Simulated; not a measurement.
For L1₀ (CuAu-type) FePd in its two-atom primitive tetragonal cell, RPBE (PAW) gives:

- lattice parameter a = 2.741 Å
- lattice parameter c = 3.804 Å
- formation enthalpy = -0.083 eV/atom

Question: What does B3LYP (VWN-RPA form) (plane waves, PAW) give for the same quantities?

Answer: 
- lattice constant a: 2.782 Å (rises by 1.5 %)
- lattice parameter c: 3.796 Å (decreases by 0.2 %)
- formation enthalpy: -0.290 eV/atom (moves by -0.207 eV/atom)

Changes are worked out from the printed values. Formation enthalpies are taken against ferromagnetic bcc Fe and fcc Pd run without spin polarisation; hybrids tend to make Pd ferromagnetic, which would make the B3LYP value less negative.

Unless a cell is named, each level is at its own relaxed cell (RPBE 14.29, B3LYP (VWN-RPA form) 14.69 Å³/atom).

Spin-polarised runs: RPBE (parallel moments), B3LYP (VWN-RPA form) (parallel moments).

The program's density-functional and Hartree–Fock values are scalar-relativistic unless marked +SOC, with PAW data made under PBE.
